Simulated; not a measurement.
The starting structures come from a database of crystals and need not be the phases stable at ambient conditions.

**Evanescent states of Ba2ScO3F (I4mm, not sure to be the ambient phase, 7 atoms a cell, 16.8 Å³ an atom) along the normal of (001)**

All values below come from r2SCAN (plane waves, PAW).

The gap is the functional's own, uncorrected, and κ follows it; spin-orbit coupling is left out.

Energies count from the valence-band top; κ is the least over a 8×8 mesh across the current.

```json
[
 {"E (eV)": "0.10", "κ (1/Å)": "0.319", "where": "off Γ"},
 {"E (eV)": "0.28", "κ (1/Å)": "0.355", "where": "Γ"},
 {"E (eV)": "0.47", "κ (1/Å)": "0.367", "where": "Γ"},
 {"E (eV)": "0.67", "κ (1/Å)": "0.376", "where": "Γ"},
 {"E (eV)": "0.85", "κ (1/Å)": "0.383", "where": "Γ"},
 {"E (eV)": "1.04", "κ (1/Å)": "[?]", "where": "Γ"},
 {"E (eV)": "1.24", "κ (1/Å)": "[?]", "where": "Γ"},
 {"E (eV)": "1.43", "κ (1/Å)": "[?]", "where": "Γ"},
 {"E (eV)": "1.61", "κ (1/Å)": "[?]", "where": "Γ"},
 {"E (eV)": "1.80", "κ (1/Å)": "[?]", "where": "Γ"},
 {"E (eV)": "2.00", "κ (1/Å)": "[?]", "where": "Γ"},
 {"E (eV)": "2.19", "κ (1/Å)": "[?]", "where": "Γ"},
 {"E (eV)": "2.38", "κ (1/Å)": "[?]", "where": "Γ"},
 {"E (eV)": "2.56", "κ (1/Å)": "[?]", "where": "Γ"},
 {"E (eV)": "2.75", "κ (1/Å)": "[?]", "where": "Γ"},
 {"E (eV)": "2.94", "κ (1/Å)": "[?]", "where": "Γ"},
 {"E (eV)": "3.13", "κ (1/Å)": "0.351", "where": "Γ"},
 {"E (eV)": "3.33", "κ (1/Å)": "0.324", "where": "Γ"},
 {"E (eV)": "3.52", "κ (1/Å)": "0.274", "where": "Γ"},
 {"E (eV)": "3.71", "κ (1/Å)": "0.210", "where": "Γ"},
 {"E (eV)": "3.90", "κ (1/Å)": "0.108", "where": "Γ"}
]
```

Complete the blanks.


- 1.04, κ (1/Å): 0.389
- 1.24, κ (1/Å): 0.392
- 1.43, κ (1/Å): 0.394
- 1.61, κ (1/Å): 0.394
- 1.80, κ (1/Å): 0.394
- 2.00, κ (1/Å): 0.392
- 2.19, κ (1/Å): 0.388
- 2.38, κ (1/Å): 0.384
- 2.56, κ (1/Å): 0.378
- 2.75, κ (1/Å): 0.370
- 2.94, κ (1/Å): 0.362
